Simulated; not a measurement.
The reference is TiAl (space group P4/mmm, No. 123; a = 2.7973 Å, c = 4.0323 Å). Axes: x, y, z lie along a, b, c of the conventional cell.

All numbers come from DFT with PBEsol, PAW potentials and a 420 eV plane-wave cutoff, no spin-orbit coupling.

Base values:

| Item | Result |
|---|---|
| Shortest interatomic distance | 2.797 Å |

One thing is altered: uniaxial stress, 3 GPa compression along z, with the cell and atoms free to relax against it.

Estimate the effect on the energy relative to the base and shortest interatomic distance.

The energy goes up by 5.0 meV/atom; the shortest interatomic distance is nearly the same (2.797 Å before, 2.796 Å after), but it belongs to another pair. In the base it joins like atoms within the xy plane, which move apart to 2.829 Å under the load; the shortest distance is then between Al and Ti.

Without a gap, meshes like the base's 17×17×12 leave anisotropic stresses uncertain by several tenths of a GPa, and small strain energies with them. Load acts through the strain it causes; cell and atoms are relaxed under it. Stability under load was not tested beyond the relaxation. The final runs are not spin-polarised.
